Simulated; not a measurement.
**A computed series for AlN: response to strain**

Start from AlN in the zinc blende structure (space group F-43m, No. 216).

```xyz
2
Lattice="0.0000 2.2016 2.2016 2.2016 0.0000 2.2016 2.2016 2.2016 0.0000" Properties=species:S:1:pos:R:3 pbc="T T T"
N      3.3024     3.3024     3.3024
Al     0.0000     0.0000     0.0000
```

Cartesian axes are those of the cell as printed.

Strains are applied to the cell and any free atomic positions relax; under biaxial strain the out-of-plane vector relaxes too; under stress the whole cell relaxes.

The values are results of PBE/PAW, no SOC, not measurements.

```csv
variant,gap character,volume per atom,space group
base,"indirect, Γ → X",10.67 Å³,F-43m (No. 216)
"biaxial strain +1.21 %, plane normal [001], relaxed out of plane","indirect, Γ → M",10.79 Å³,I-4m2 (No. 119)
"biaxial strain +2.21 %, plane normal [001], relaxed out of plane","indirect, Γ → M",10.87 Å³,I-4m2 (No. 119)
"biaxial strain +2.35 %, plane normal [111], relaxed out of plane","indirect, Γ → F",11.09 Å³,R3m (No. 160)
isotropic strain −1.26 %,"indirect, Γ → X",10.27 Å³,F-43m (No. 216)
isotropic strain −1.12 %,"indirect, Γ → X",10.32 Å³,F-43m (No. 216)
uniaxial strain ε_yy = +1.31 %,"indirect, Γ → X",10.81 Å³,I-4m2 (No. 119)
"uniaxial stress, 8 GPa compression along z","indirect, Γ → M",___,I-4m2 (No. 119)
tensor shear ε_yz = +3.77 %,"indirect, Γ → X",10.66 Å³,Imm2 (No. 44)
tensor shear ε_xy = −2.45 %,"indirect, Γ → X",10.66 Å³,Imm2 (No. 44)
```

**Question.** Some entries are withheld; estimate them.

**Answer.** 
- uniaxial stress, 8 GPa compression along z, volume per atom: 10.50 Å³

Stability under load was not tested beyond the relaxation. This is not the structure that AlN has at room temperature and ambient pressure. k-point labels follow each cell's own Brillouin zone.
